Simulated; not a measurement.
A 107-atom cell of Al vacancy in fcc Al, charge 0, off equilibrium (a step of a relaxation). The numbers are results of PBE, PAW (plane waves to 420 eV), not measurements. 4×4×4 shifted k-points, no spin polarisation. The relaxation began from host sites. No random moves were made, so the site's symmetry is held.

```
107
Lattice="12.124 0.000 0.000 0.000 12.124 0.000 0.000 0.000 12.124" Properties=species:S:1:pos:R:3 pbc="T T T"
Al     0.000     2.021     2.021
Al     2.021     0.000     2.021
Al     2.021     2.021     0.000
Al     0.000     0.000     4.041
Al     0.000     2.021     6.062
Al     2.021     0.000     6.062
Al     2.021     2.021     4.041
Al     0.000     0.000     8.083
Al     0.000     2.021    10.104
Al     2.021     0.000    10.104
Al     2.021     2.021     8.083
Al     0.000     4.041     0.000
Al     0.000     6.062     2.021
Al     2.021     4.041     2.021
Al     2.021     6.062     0.000
Al     0.000     4.041     4.041
Al     0.000     6.062     6.062
Al     2.021     4.041     6.062
Al     2.021     6.062     4.041
Al     0.000     4.041     8.083
Al     0.000     6.062    10.104
Al     2.021     4.041    10.104
Al     2.021     6.062     8.083
Al     0.000     8.083     0.000
Al     0.000    10.104     2.021
Al     2.021     8.083     2.021
Al     2.021    10.104     0.000
Al     0.000     8.083     4.041
Al     0.000    10.104     6.062
Al     2.021     8.083     6.062
Al     2.021    10.104     4.041
Al     0.000     8.083     8.083
Al     0.000    10.104    10.104
Al     2.021     8.083    10.104
Al     2.021    10.104     8.083
Al     4.041     0.000     0.000
Al     4.041     2.021     2.021
Al     6.062     0.000     2.021
Al     6.062     2.021     0.000
Al     4.041     0.000     4.041
Al     4.041     2.021     6.062
Al     6.062     0.000     6.062
Al     6.062     2.021     4.041
Al     4.041     0.000     8.083
Al     4.041     2.021    10.104
Al     6.062     0.000    10.104
Al     6.062     2.021     8.083
Al     4.041     4.041     0.000
Al     4.041     6.062     2.021
Al     6.062     4.041     2.021
Al     6.062     6.062     0.000
Al     4.041     4.041     4.041
Al     4.041     6.062     6.062
Al     6.062     4.041     6.062
Al     6.062     6.062     4.041
Al     4.041     4.041     8.083
Al     4.041     6.062    10.104
Al     6.062     4.041    10.104
Al     6.062     6.062     8.083
Al     4.041     8.083     0.000
Al     4.041    10.104     2.021
Al     6.062     8.083     2.021
Al     6.062    10.104     0.000
Al     4.041     8.083     4.041
Al     4.041    10.104     6.062
Al     6.062     8.083     6.062
Al     6.062    10.104     4.041
Al     4.041     8.083     8.083
Al     4.041    10.104    10.104
Al     6.062     8.083    10.104
Al     6.062    10.104     8.083
Al     8.083     0.000     0.000
Al     8.083     2.021     2.021
Al    10.104     0.000     2.021
Al    10.104     2.021     0.000
Al     8.083     0.000     4.041
Al     8.083     2.021     6.062
Al    10.104     0.000     6.062
Al    10.104     2.021     4.041
Al     8.083     0.000     8.083
Al     8.083     2.021    10.104
Al    10.104     0.000    10.104
Al    10.104     2.021     8.083
Al     8.083     4.041     0.000
Al     8.083     6.062     2.021
Al    10.104     4.041     2.021
Al    10.104     6.062     0.000
Al     8.083     4.041     4.041
Al     8.083     6.062     6.062
Al    10.104     4.041     6.062
Al    10.104     6.062     4.041
Al     8.083     4.041     8.083
Al     8.083     6.062    10.104
Al    10.104     4.041    10.104
Al    10.104     6.062     8.083
Al     8.083     8.083     0.000
Al     8.083    10.104     2.021
Al    10.104     8.083     2.021
Al    10.104    10.104     0.000
Al     8.083     8.083     4.041
Al     8.083    10.104     6.062
Al    10.104     8.083     6.062
Al    10.104    10.104     4.041
Al     8.083     8.083     8.083
Al     8.083    10.104    10.104
Al    10.104     8.083    10.104
Al    10.104    10.104     8.083
```

Question: Which atoms (counted from 1) feel the largest forces, and how much energy is released by the end of this relaxation?

Answer: 
```json
[
 {"atom": "Al1", "Fx": "0.00", "Fy": "-0.17", "Fz": "-0.17", "size (eV/Å)": "0.24"},
 {"atom": "Al2", "Fx": "-0.17", "Fy": "0.00", "Fz": "-0.17", "size (eV/Å)": "0.24"},
 {"atom": "Al3", "Fx": "-0.17", "Fy": "-0.17", "Fz": "0.00", "size (eV/Å)": "0.24"},
 {"atom": "Al9", "Fx": "0.00", "Fy": "-0.17", "Fz": "0.17", "size (eV/Å)": "0.24"},
 {"atom": "Al10", "Fx": "-0.17", "Fy": "0.00", "Fz": "0.17", "size (eV/Å)": "0.24"},
 {"atom": "Al27", "Fx": "-0.17", "Fy": "0.17", "Fz": "0.00", "size (eV/Å)": "0.24"},
 {"atom": "Al25", "Fx": "0.00", "Fy": "0.17", "Fz": "-0.17", "size (eV/Å)": "0.24"},
 {"atom": "Al33", "Fx": "0.00", "Fy": "0.17", "Fz": "0.17", "size (eV/Å)": "0.24"},
 {"atom": "Al99", "Fx": "0.17", "Fy": "0.17", "Fz": "0.00", "size (eV/Å)": "0.24"},
 {"atom": "Al82", "Fx": "0.17", "Fy": "0.00", "Fz": "0.17", "size (eV/Å)": "0.24"},
 {"atom": "Al74", "Fx": "0.17", "Fy": "0.00", "Fz": "-0.17", "size (eV/Å)": "0.24"},
 {"atom": "Al75", "Fx": "0.17", "Fy": "-0.17", "Fz": "0.00", "size (eV/Å)": "0.24"}
]
```
Relaxation lowers the energy by 0.084 eV.
